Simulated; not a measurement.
Base system: AlP in the zinc blende structure (space group F-43m, No. 216; a = 5.5073 Å). Axes: x, y, z lie along the cube axes.

Level of theory: PBE, PAW, 420 eV (no spin-orbit coupling), earlier PAW set.

Strains are applied to the cell and any free atomic positions relax; under biaxial strain the out-of-plane vector relaxes too.

One change was made to it. Results:

| quantity | base | after |
|---|---|---|
| energy relative to the base (free energy F) | 0 meV/atom | +24 meV/atom |
| pressure (mean of the normal stresses, compression positive) | 0.00 GPa | 3.80 GPa |
| smallest direct gap | 3.09 eV | 3.05 eV |
| band gap | 1.63 eV | 1.09 eV |

Task: Which change produced these results?
A. biaxial strain −3.22 %, plane normal [110], relaxed out of plane
B. tensor shear ε_yz = −0.69 %
C. biaxial strain −0.37 %, plane normal [001], relaxed out of plane
D. biaxial strain +1.80 %, plane normal [111], relaxed out of plane

Result: A, biaxial strain −3.22 %, plane normal [110], relaxed out of plane. For comparison, the band gap in the other runs: biaxial strain −0.37 %, plane normal [001], relaxed out of plane gives 1.60 eV; tensor shear ε_yz = −0.69 % gives 1.57 eV; biaxial strain +1.80 %, plane normal [111], relaxed out of plane gives 1.53 eV.

Whether these cells are dynamically stable was not tested.
